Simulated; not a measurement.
**ZrCu (Pm-3m, No. 221; start mp-2210): properties by level of theory**

```json
[
 {"level (code)": "LDA", "lattice constant a (Å)": "3.194", "formation enthalpy (eV/atom)": "-0.118"},
 {"level (code)": "PBE", "lattice constant a (Å)": "___", "formation enthalpy (eV/atom)": "-0.121"},
 {"level (code)": "r²SCAN", "lattice constant a (Å)": "3.256", "formation enthalpy (eV/atom)": "___"}
]
```

What belongs in the gaps?


- PBE, lattice constant a (Å): 3.272
- r²SCAN, formation enthalpy (eV/atom): -0.099

Caveats: the relaxation could not lower the start's symmetry, so the cell can be a saddle point above a distorted one (LDA, PBE, r²SCAN). The program's density-functional and Hartree–Fock values are scalar-relativistic unless marked +SOC, with PAW data made under PBE.

Static lattice: no zero-point or thermal effects.

A start named mp-… is a Materials Project structure, which can be a computed phase never made.
